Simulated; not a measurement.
**O on the 1x1 (10-10) surface of wurtzite AlN (cut with top plane Al + N), one in a 1x1 cell, started at the site 'hollow Al'**

Method: PBE (plane waves to 420 eV, PAW).

Set-up: 17 atoms, 8.9 Å thick at the start under the adsorbate (thin: gaps and levels are the slab's own); mesh 6x4x1; 0.01 eV smearing; dipole correction on; 8 atoms held, the rest relaxed; no symmetry held; spin-polarised, no spin-orbit, no U, no dispersion correction. The starting moment vanished. At the end it is bonded to 2 Al + N. In PBE this state lies 0.07 eV over the lowest of the starts that converged ('top N').

```
Property                                                                                                                  Value
--------------------------------------------------------------------------------------  ---------------------------------------
adsorption energy against ½ O2(g)                                                                                      -593 meV
gap of the slab on its k-mesh                                                                                           2.54 eV
highest filled level below the top vacuum level                                                                         6.04 eV
change of the step from the bottom to the top vacuum level, against the clean slab                                      0.43 eV
energy released by relaxation                                                                                           1.67 eV
height of the binding atom over the mean of the host atoms within 0.3 Å of the top one                                  86.3 pm
magnetic moment of the cell                                                                                             0.00 μB
nearest host atoms of the binding atom                                                  N at 1.56 Å, Al at 1.99 Å, Al at 2.08 Å
largest move of a host atom                                                                                              0.49 Å
cost                                                                                                very roughly 8 core-minutes
```

A negative adsorption energy means that the adsorbate is more stable on the surface than in its reference.
